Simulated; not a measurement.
**CdTe, response to strain**

Take CdTe (space group P3_121, No. 152; a = 4.5238 Å, c = 10.2615 Å; a cell from a computed database, its experimental status unchecked) as the base. Axes: x lies along a and z along c of the hexagonal cell.

Strains are applied to the cell and any free atomic positions relax; under biaxial strain the out-of-plane vector relaxes too.

Calculations: PBEsol/PAW, without spin-orbit coupling.

Notes on the quantities. pressure: mean of the normal stresses, compression positive.

| case | band gap | space group | volume per atom | pressure |
|---|---|---|---|---|
| base | 0.10 eV | P3_121 (No. 152) | 30.31 Å³ | 0.00 GPa |
| biaxial strain −2.73 %, plane normal [001], relaxed out of plane | 0.30 eV | P3_121 (No. 152) | 29.31 Å³ | 0.81 GPa |
| isotropic strain +4.96 % | zero | P3_121 (No. 152) | 35.05 Å³ | -4.8 GPa |
| tensor shear ε_yz = +2.40 % | 0.11 eV | C2 (No. 5) | 30.29 Å³ | 0.04 GPa |

A case with no gap was solved on a k-mesh chosen for an insulator, which is coarse for it. Spin-orbit coupling, missing from the scalar runs, can matter with Te. No phonon test of stability was made. The final runs are not spin-polarised. This is not the structure that CdTe has at room temperature and ambient pressure. The zero or small gap of CdTe can change with the level of theory.
